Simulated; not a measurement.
## ZnFeF6 (space group R-3, No. 148; ferromagnetic; a cell from a computed database, its experimental status unchecked)

```cif
data_F6FeZn
_chemical_formula_sum 'Zn1 Fe1 F6'
_space_group_name_H-M_alt 'P 1'
_space_group_IT_number 1
_cell_length_a 5.35496
_cell_length_b 5.35496
_cell_length_c 5.35496
_cell_angle_alpha 58.374
_cell_angle_beta 58.374
_cell_angle_gamma 58.374
loop_
_space_group_symop_operation_xyz
  'x, y, z'
loop_
_atom_site_label
_atom_site_type_symbol
_atom_site_fract_x
_atom_site_fract_y
_atom_site_fract_z
_atom_site_occupancy
Zn1 Zn 0.50000 0.50000 0.50000 1
Fe1 Fe 0.00000 0.00000 0.00000 1
F1 F 0.84067 0.24406 0.67002 1
F2 F 0.15933 0.75594 0.32998 1
F3 F 0.24406 0.67002 0.84067 1
F4 F 0.75594 0.32998 0.15933 1
F5 F 0.67002 0.84067 0.24406 1
F6 F 0.32998 0.15933 0.75594 1
```

The values are results of plane-wave PAW DFT at the PBEsol+U (U_eff on d states: Fe 5.30 eV) level (unnamed code 420 eV), scalar-relativistic without spin-orbit coupling, not measurements. Settings: 11×11×11 k-points, 0.05 eV Fermi–Dirac smearing.

The volume per atom is 13.07 Å³ and the density is 3.74 g/cm³. The band gap comes out as zero (only the majority-spin channel is metallic) and the magnetic state is ferromagnetic. The zero gap belongs to this R-3 cell, whose six Fe–F bonds are equal: high-spin Fe(IV) (d⁴) is Jahn–Teller active, and a distortion to lower symmetry, which could open a gap, was not tried. The total energy comes out as -1566.138 eV/atom (σ→0; compares only within this code and set-up).

Other magnetic orders, which the real material may have, were not ruled out. Whether these cells are dynamically stable was not tested. The U values are a database's picks, fitted on other projectors than the ortho-atomic ones used here.
